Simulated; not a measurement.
What biaxial strain +2.47 %, plane normal [001], relaxed out of plane does to V2O3

The parent structure is V$_{2}$O$_{3}$ in the corundum structure (space group R-3c, No. 167; a = 4.973 Å, c = 14.009 Å (hexagonal axes); ferromagnetic). Axes: x lies along a and z along c of the hexagonal cell.

It is then changed as follows: tensile biaxial strain of 2.47 % in the plane normal to [001], as in epitaxy on a mismatched substrate; the out-of-plane cell vector and the atoms relax.

All numbers come from plane-wave PAW DFT at the r2SCAN level (unnamed code 500 eV), scalar-relativistic without spin-orbit coupling. k-mesh 11×11×11 (Γ-centred); smearing 0.05 eV (Fermi–Dirac).

| quantity | base | changed | shift |
|---|---|---|---|
| volume per atom | 10.00 Å³ | 10.24 Å³ | +0.24 Å³ |
| space group | R-3c (No. 167) | R-3c (No. 167) | – |
| shortest interatomic distance | 1.969 Å | 1.988 Å | +0.0182 Å |
| pressure (mean of the normal stresses, compression positive) | 0.0 GPa | -5.1 GPa | -5.1 GPa |
| band gap | zero | zero | – |
| magnetic state | ferromagnetic | ferromagnetic | – |
| out-of-plane strain (rough) | – | -2.48 % | – |
| mean in-plane stress (compression positive) (rough) | – | -7.7 GPa | – |

Final structure (turned so that z lies along the plane normal):

```xyz
10
Lattice="5.0961 0.0000 0.0000 2.5481 4.4134 0.0000 2.5481 -1.4711 4.5539" Properties=species:S:1:pos:R:3 pbc="T T T"
V      5.0961     2.9422     2.5003
V      7.6442     1.4711     4.3305
V      5.0961     0.0000     2.0536
V      2.5481     1.4711     0.2234
O      5.8829     1.5795     1.1385
O      3.3349    -0.1083     1.1385
O      3.5225     2.9422     1.1385
O      4.3093     1.3628     3.4154
O      6.8573     3.0506     3.4154
O      6.6697     0.0000     3.4154
```

Other magnetic orders, which the real material may have, were not ruled out. Without a gap, meshes like the base's 11×11×11 leave anisotropic stresses uncertain by several tenths of a GPa, and small strain energies with them. Whether these cells are dynamically stable was not tested. No Hubbard U is applied, and correlation can decide whether such a compound is a metal.
